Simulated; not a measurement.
Start of a relaxation of Co-slab on cBN(111), H below, bare-slab (a run towards one local minimum of the spacing) (layers strained to one cell; started ferromagnetic):

```
CELL_PARAMETERS angstrom
      2.54673     0.00000     0.00000
     -1.27336     2.20553     0.00000
      0.00000     0.00000    32.01300
ATOMIC_POSITIONS crystal
  N  0.33333 0.66667 0.31393
  B  0.66667 0.33333 0.33048
  N  0.66667 0.33333 0.37952
  B  0.00000 0.00000 0.39605
  N  0.00000 0.00000 0.44510
  B  0.33333 0.66667 0.46164
  H  0.33333 0.66667 0.28114
  Co 0.66667 0.33333 0.53192
  Co 0.33333 0.66667 0.59424
  Co 0.66667 0.33333 0.65656
  Co 0.33333 0.66667 0.71888
```
Starting moments (μB, in the order of the record's atoms N B N B N B H Co Co Co Co): 0.0 0.0 0.0 0.0 0.0 0.0 0.0 1.7 1.7 1.7 1.7.

Calculation: PBE+D3(BJ) (plane waves to 420 eV, PAW). No spin–orbit coupling. Its k-point mesh 18×18×1, Fermi–Dirac width 0.05 eV. A dipole correction is on.

Held fixed: the whole cell; x and y of atoms 10, 11 are held; free forces relaxed under 0.012 eV/Å.

**Question.** What does it relax into, and how much energy is released?

**Answer.** The energy falls by 0.297 eV, and the end has space group P3m1, which the start had and the run cannot lower; the largest move of an atom within the cell is 0.348 Å (Co11).

```
CELL_PARAMETERS angstrom
      2.54673     0.00000     0.00000
     -1.27336     2.20553     0.00000
      0.00000     0.00000    32.01300
ATOMIC_POSITIONS crystal
  N  0.33333 0.66667 0.31954
  B  0.66667 0.33333 0.33583
  N  0.66667 0.33333 0.38364
  B  0.00000 0.00000 0.40089
  N  0.00000 0.00000 0.44871
  B  0.33333 0.66667 0.46671
  H  0.33333 0.66667 0.28705
  Co 0.66667 0.33333 0.52517
  Co 0.33333 0.66667 0.58565
  Co 0.66667 0.33333 0.64825
  Co 0.33333 0.66667 0.70802
```
Starting moments (μB, in the order of the record's atoms N B N B N B H Co Co Co Co): 0.0 0.0 0.0 0.0 0.0 0.0 0.0 1.7 1.7 1.7 1.7.
